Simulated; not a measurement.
**What biaxial strain +0.61 %, plane normal [001], relaxed out of plane does to Te**

The parent structure is Te (space group P3_121, No. 152; a = 4.624 Å, c = 5.904 Å; made of chains). Axes: x lies along a and z along c of the hexagonal cell.

It is then changed as follows: tensile biaxial strain of 0.61 % in the plane normal to [001], as in epitaxy on a mismatched substrate; the out-of-plane cell vector and the atoms relax.

Method: r2SCAN, PAW, 500 eV (scalar-relativistic without spin-orbit coupling), earlier PAW set. k-mesh 8×8×6 (Γ-centred); smearing 0.05 eV (Fermi–Dirac).

The volume per atom rises by 0.33 Å³ (36.44 Å³ → 36.77 Å³) and the space group is still P3_121 (No. 152). The shortest interatomic distance drops by 0.004 Å (2.827 Å → 2.823 Å) and the pressure (mean of the normal stresses, compression positive) goes from zero to -0.07 GPa. The band gap grows by 0.05 eV to 0.59 eV and the gap stays indirect, from a valence-band maximum on an L–H line to H, as in the parent. The smallest direct gap goes up by 0.06 eV, from 0.59 eV to 0.65 eV and the electron mass (principal values) changes from 0.088, 0.11, 0.11 mₑ (at H) to 0.092, 0.12, 0.12 mₑ (at H). The out-of-plane strain comes out as -0.31 % and the mean in-plane stress (compression positive) is -0.1 GPa.

Final structure (turned so that z lies along the plane normal):

```xyz
3
Lattice="4.6517 0.0000 0.0000 2.3259 4.0285 0.0000 0.0000 0.0000 5.8860" Properties=species:S:1:pos:R:3 pbc="T T T"
Te     2.9120     3.0133     1.9620
Te     0.5861     1.0152     3.9240
Te     5.8054     4.0285     0.0000
```

With Te present, leaving out spin-orbit coupling can change the band edges. Effective masses come from finite differences of ±0.01 Å⁻¹. Stability against distortions was not tested. No dispersion term is included, though the crystal is made of layers, chains or molecules, so its spacings can come out too wide.
